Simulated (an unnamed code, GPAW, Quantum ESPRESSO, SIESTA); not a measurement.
## One structure in several programs: V3Si (Pm-3n, 8 atoms in the cell)

Self-consistent single point.

```
V3Si
1.0
    4.61341     0.00000     0.00000
    0.00000     4.61341     0.00000
    0.00000     0.00000     4.61341
V Si
6 2
Direct
  0.25000   0.00000   0.50000
  0.75000   0.00000   0.50000
  0.50000   0.75000   0.00000
  0.50000   0.25000   0.00000
  0.00000   0.50000   0.75000
  0.00000   0.50000   0.25000
  0.00000   0.00000   0.00000
  0.50000   0.50000   0.50000
```
Moments meant for the start (each program seeds them in its own way; μB, in the order of the atoms V V V V V V Si Si): 2.0 2.0 2.0 2.0 2.0 2.0 0.0 0.0.

All programs got the same cell, k-point mesh and kind of occupations, and the same starting moments (in the unnamed code's words: kpoints.mp_grid.grid = 5 5 5; magnetization.spin_polarized = true; scf.occupations.method = fermi_dirac; scf.occupations.width = 0.1 eV); potentials, basis and cutoffs are each program's usual ones.

```
code                                                                                                                                model  pressure (GPa)  k-points       cutoff
----------------  -----------------------------------------------------------------------------------------------------------------------  --------------  --------  -----------
SIESTA            GGA PBE, numerical atomic orbitals DZP, PseudoDojo PBE standard norm-conserving potentials (rewritten from UPF to PSML)           11.99        63  grid 400 Ry
unnamed                                                                                                                    PBE, PAW files           12.28        10       420 eV
Quantum ESPRESSO                                                          PBE, PseudoDojo standard norm-conserving (PBE) pseudopotentials           12.46        10        85 Ry
GPAW                                                                                         PBE, GPAW PAW datasets PBE (gpaw-data 1.0.1)           14.22        10       800 eV
```

The spread over the programs that give each value: pressure within 2.23 GPa.

The starting cell comes from a database of computed structures (which also holds hypothetical and non-ambient phases and stackings), without a prior relaxation at this level. Its lattice was rescaled by a random factor within 2.5 % of one. On the unnamed code's run: The starting moments vanished: the run ended non-magnetic, which need not be the lowest state. The program warned that a starting moment was not kept. In the base run, with a pressure of about 13 GPa the cell is away from its equilibrium volume at this level.

Problem. Why do the programs differ, and what cannot be compared?

Solution. Differences of this kind can come from the potentials, where these differ, and from what each basis and cutoff leave unconverged. The zero of total energies and Fermi levels follows the potentials and each program's conventions, so they are not compared here. SIESTA uses small atom-centred bases, whose incompleteness enters pressures, forces and empty levels differently from a plane-wave cutoff. The unnamed code's pressure is given at a fixed set of plane waves, as the other plane-wave codes print theirs; with its correction for the finite basis it is 12.51 GPa (the shift of 0.23 GPa shows how far the cutoff is from converged). The programs reduce the same mesh by symmetry to different extents, which changes the work and not the result. In the pressure, GPAW (by 1.76) lies more than 1 GPa from the median of the plane-wave programs.

Left out of this page: ABINIT (stopped by limits of time or memory); Elk and FLEUR (not drawn, or without a comparable value).

The unnamed code is a program for electronic structure.

Keys are those of the unnamed code.
